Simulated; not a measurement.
The starting structures come from a database of crystals and need not be the phases stable at ambient conditions.

 Where the default PAW files enter, the runs use the earlier of the program's two default sets.

**Evanescent states of AgRhO$_{2}$ (R-3m, not sure to be the ambient phase, 4 atoms a cell, 13.3 Å³ an atom, -10 GPa at this level) along the normal of (101)**

Calculation: PBEsol (plane waves, PAW).

The gap is the functional's own, uncorrected, and κ follows it; spin-orbit coupling is left out. Mid-gap values are interpolated between the computed energies.

Energies count from the valence-band top; κ is the least over a 10×6 mesh across the current. This mesh is coarse and can miss the slowest-decaying states, above all near the band edges, so the κ there and the thicknesses that follow from it are rough.

| E (eV) | κ (1/Å) | where |
|---|---|---|
| 0.03 | 0.057 | off Γ |
| 0.07 | 0.135 | off Γ |
| 0.12 | 0.130 | off Γ |
| 0.17 | 0.122 | off Γ |
| 0.23 | 0.112 | off Γ |
| 0.28 | 0.098 | off Γ |
| 0.33 | 0.080 | off Γ |

Problem. How thick must the barrier be to attenuate the transmission by 10^8 when the electrodes' Fermi level lies at 0.03 eV, and what attenuation does that film give at 0.23 eV?

Solution. d = 8 ln 10 / (2 × 0.057) = 161.6 Å. At 0.23 eV it gives 8 × 0.112/0.057 = 15.7 decades.
